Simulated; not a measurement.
Consider a 16-atom cell of Ga(P,As) started in the zinc blende structure, site fractions P 0.125, As 0.875, short-range order -0.14 in the first shell of the mixed sites (0 is random, a negative value favours unlike neighbours), space group F-43m at the end, an ordered arrangement that its symmetry holds. Its start:

```xyz
16
Lattice="0.0000 5.7141 5.7141 5.7141 0.0000 5.7141 5.7141 5.7141 0.0000" Properties=species:S:1:pos:R:3 pbc="T T T"
Ga     0.0041     0.0041    -0.0041
Ga     2.8530     2.8530    -0.0041
Ga     2.9170    -0.0599     2.7971
Ga     5.7182     2.8530     2.8611
Ga    -0.0599     2.9170     2.7971
Ga     2.8530     5.7182     2.8611
Ga     2.9170     2.9170     5.7740
Ga     5.6542     5.6542     5.7740
As     1.4285     1.4285     1.4297
As     4.2856     4.2856     1.4285
As     4.2844     1.4285     4.2856
As     7.1426     4.2867     4.2856
As     1.4285     4.2844     4.2856
As     4.2867     7.1426     4.2856
P      4.2856     4.2856     7.1426
As     7.1426     7.1426     7.1415
```

The mixing enthalpy is taken against the end members in the zinc blende type, relaxed in the same cell and mesh.

Levels used, each named beside its values: PBE (plane waves to 420 eV, PAW); HSE06 (plane waves to 420 eV, PAW). Geometries and values that name no level are of the first. No spin–orbit coupling; PBE gaps are too small against experiment. Its k-point mesh 4×4×4, Fermi–Dirac width 0.01 eV. HSE06 ran on meshes of its own (3×3×3); its edges and gaps are taken over the mesh and over extra points off it, mostly where PBE has its edges.

| end member | weight | volume per atom (Å³) | PBE gap (eV) |
|---|---|---|---|
| GaP | 0.125 | 20.88 | 1.57 |
| GaAs | 0.875 | 23.70 | 0.16 |

Problem. Predict the alloy's volume, bond lengths, mixing enthalpy and gap.

Solution. The volume per atom is 23.31 Å³ and the As–Ga bonds is 2.481 Å on average, from 2.474 to 2.490 (28). The Ga–P bonds is 2.425 Å on average, from 2.425 to 2.425 (4). The mixing enthalpy per site of the mixed sublattice comes out as 9 meV. The departure of the mean lattice parameter from Vegard's line is under 0.15 %, inside the noise of the relaxations. The PBE gap over the mesh and listed points off it comes out as 0.31 eV and the HSE06 gap (3×3×3 mesh) is 1.17 eV.
